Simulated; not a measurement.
Base system: ZnO in the wurtzite structure (space group P6_3mc, No. 186; a = 3.280 Å, c = 5.293 Å). Axes: x lies along a and z along c of the hexagonal cell.

(Cell as relaxed with PBE.)

Levels (PAW): PBE (420 eV, no SOC); r2SCAN (500 eV, no spin-orbit coupling).

Each level relaxes its own structure.

```tsv
base	PBE	r2SCAN
volume per atom	12.33 Å³	11.81 Å³
lattice parameter a	3.280 Å	3.235 Å
band gap	0.74 eV	1.24 eV
```

The change: the cell is stretched by 3.63 % along y with no lateral relaxation; the atoms relax in the strained cell.

| quantity | PBE | r2SCAN |
|---|---|---|
| gap character | direct at Γ | (withheld) |
| band gap | 0.66 eV | (withheld) |
| shift of the gap caused by the change | -0.08 eV | (withheld) |
| pressure (mean of the normal stresses, compression positive) | -4.35 GPa | (withheld) |

Question: Given the PBE results, estimate those of r2SCAN.

Answer: 
- gap character, r2SCAN: direct at Γ
- band gap, r2SCAN: 1.16 eV
- shift of the gap caused by the change, r2SCAN: -0.08 eV
- pressure (mean of the normal stresses, compression positive), r2SCAN: -5.08 GPa

PBE's band gap lies 0.50 eV below r2SCAN's; PBE's pressure lies 0.73 GPa above r2SCAN's; the two agree on the gap character and shift of the gap caused by the change. Neither level is exact; r2SCAN is the comparison here, not a measurement.

Stability against distortions was not tested. Labels are those of the standard path for the cell's own space group.
